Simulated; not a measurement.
Consider Ba in the bcc (W type) structure (space group Im-3m, No. 229; a = 5.024 Å; relaxed with 0.1 eV smearing). Axes: x, y, z lie along the cube axes.

Computed with PBE (plane waves to 420 eV, PAW, spin-orbit coupling left out), earlier PAW set.

Base values:

- Pressure: 0.0 GPa
- Shortest interatomic distance: 435.1 pm
- Band gap: zero

One thing is altered: biaxial strain −4.36 %, plane normal [111], relaxed out of plane (Cartesian); in-plane vectors clamped, the third vector and the atoms free.

Task: Predict the new pressure.

Result: The pressure (mean of the normal stresses, compression positive) goes from zero to 0.8 GPa.

Task: How does this affect the shortest interatomic distance?

Result: The shortest interatomic distance decreases by 16.3 pm to 418.8 pm.

Task: Estimate the effect on the band gap.

Result: The band gap is still zero.

No phonon test of stability was made.

The program is a quantum-chemistry and plane-wave code.
